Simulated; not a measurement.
Take Mg$_{2}$Sn (space group Fm-3m, No. 225; a = 6.746 Å) as the base.

The values are results of PBEsol, PAW, 420 eV (no spin-orbit coupling), not measurements.

One change was made to it. Results:

| quantity | base | after |
|---|---|---|
| band gap | zero | 0.61 eV |
| lattice parameter a | 6.746 Å | 7.470 Å |

### Question
Name the change that was made.
(A) Sn → Pd
(B) Mg → Ca
(C) Sn → Ti

### Answer
B, Mg → Ca. For comparison, the band gap in the other runs: Sn → Ti gives zero; Sn → Pd gives zero.

Stability against distortions was not tested. As relaxed here, Mg2Ti and Mg2Pd are hypothetical phases, not in the database extracts checked. For Ca2Sn in this form, whether it has been made was not checked. All final runs are without spin polarisation. Mg2Ti has a high density of states at the Fermi level and may be magnetic at this level.
